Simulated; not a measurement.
**Short convergence ladders for a (110) slab of BP (cut from a parent of space group no. 216; 12 atoms in the cell)**

```
CELL_PARAMETERS angstrom
      4.56270     0.00000     0.00000
      0.00000     3.22632     0.00000
      0.00000     0.00000    22.06580
ATOMIC_POSITIONS crystal
  B  0.00000 0.75000 0.39034
  B  0.50000 0.25000 0.31723
  B  0.00000 0.75000 0.53655
  B  0.50000 0.25000 0.46345
  B  0.00000 0.75000 0.68277
  B  0.50000 0.25000 0.60966
  P  0.25000 0.75000 0.31723
  P  0.75000 0.25000 0.39034
  P  0.25000 0.75000 0.46345
  P  0.75000 0.25000 0.53655
  P  0.25000 0.75000 0.60966
  P  0.75000 0.25000 0.68277
```

Base method: PBE (plane waves, PAW).

Base settings: basis.ecutwfc = 420 eV; kpoints.mp_grid.grid = 5 7 1; hamiltonian.xc = pbe; hamiltonian.pseudopotentials = {kind: paw} (the program's default PAW files); scf.occupations.method = fermi_dirac; scf.occupations.width = 0.05 eV.

The count of work is k-points × plane waves × bands × iterations; it is no time. 

**The plane-wave cutoff**

The mesh stays at the base's, so the ladder's end is converged at best in this setting alone.

Only quantities that move along the ladder and can be compared are tabulated.

```csv
basis.ecutwfc,free energy less the last step's (meV/atom),largest difference of a force vector from the last step's (eV/Å),count of work / last
210 eV,386.07,0.108,0.13
250 eV,152.39,0.022,0.16
295 eV,50.03,0.010,0.21
355 eV,8.96,0.003,0.27
420 eV,1.07,0.001,0.35
505 eV,0.22,0.000,0.46
630 eV,0.09,0.000,0.65
840 eV,0.00,0.000,1.0
```

Coarsest basis.ecutwfc that holds the forces within 0.005 eV/Å of the last step, with all finer ones: 355 eV, at 0.27 of the last step's count of work; the step before is off by 0.010 eV/Å.

Coarsest basis.ecutwfc that holds the free energy within 5 meV/atom of the last step, with all finer ones: 420 eV, at 0.35 of the last step's count of work; the step before is off by 9.0 meV/atom.

**The depth of the relaxed slab**

On the (110) slab of BP (cut from a parent of space group no. 216; 4 atoms in the cell), and deeper slabs.

In this ladder: relax = atoms; relax.f_tol = 0.02 eV/Å.

Surface energy = (E_slab − N e_bulk)/2A, with e_bulk from the bulk crystal on its finest mesh (413 k-points); errors per atom of slab and bulk, whose meshes differ, grow with N.

The mesh stays at the base's, so the ladder's end is converged at best in this setting alone.

Only quantities that move along the ladder and can be compared are tabulated.

| atoms | surface energy (J/m²) | gap on the mesh (eV) | relaxation steps |
|---|---|---|---|
| 4 | 1.351 | 1.483 | 7 |
| 8 | 1.926 | 0.626 | 7 |
| 16 | 1.944 | 0.555 | 6 |
| 20 | 1.945 | 0.615 | 5 |

Smallest size that holds the gap on the mesh within 0.1 eV: not settled: the last two steps still differ by 0.060 eV, over half the tolerance, so the ladder does not show it.

Smallest size that holds the surface energy within 0.01 J/m² of the last step, with all finer ones: 16; the step before is off by 0.019 J/m².

On the base run: the starting cell has typed, rounded lattice constants, without a prior relaxation at this level. The slab is cut from that crystal, and its faces are unrelaxed. Its lattice was rescaled by up to half a per cent. Spin polarisation is off, though cut faces can carry moments. In the base run, forces exceed 1 eV/Å.

Keys are those of the program.
